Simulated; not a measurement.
Functionals compared on H on the 1x1 (10-10) surface of wurtzite AlN (cut with top plane Al + N), one in a 2x1 cell, started at the site 'hollow Al', in the program (plane waves, PAW). The structure was relaxed with PBE; the other rows are single points on it, each with its references at the same level. Cutoff 420 eV (500 eV for r2SCAN). The points keep PBE's geometry, so the relaxation of a polaron and the settling of charge on one site are left out.

Host crystal: wurtzite AlN, with a band gap (PBE, scalar-relativistic without spin-orbit coupling).

Model: 33-atom slab, 8.9 Å thick at the start under the adsorbate (thin: gaps and levels are the slab's own), 3x4x1 mesh, Fermi-Dirac 0.01 eV, dipole correction, 16 atoms held, the rest relaxed; no symmetry held; spin-polarised, ending with about 1.0 μB a cell; orders that need a larger cell were not tried, no spin-orbit, no U, no dispersion correction. At the end it is bonded to N. In PBE it is, or lies within 0.03 eV of, the lowest of the starts that converged. These notes are the PBE run's. r2SCAN: The program's check for a lower electronic state was not made. Adsorption energies are against ½ H2(g). A negative adsorption energy means that the adsorbate is more stable on the surface than in its reference.

```
functional  adsorption energy (eV)  magnetic moment of the cell (μB)  rough cost of the single point
----------  ----------------------  --------------------------------  ------------------------------
PBE                          -0.23                              1.00                               –
RPBE                         -0.17                              1.00     very roughly 4 core-minutes
r2SCAN                         ___                              1.00   around 9 core-minutes (rough)
```

Task: What belongs in the gaps?

Result: 
- r2SCAN, adsorption energy (eV): -0.30

The program is a quantum-chemistry and plane-wave code.
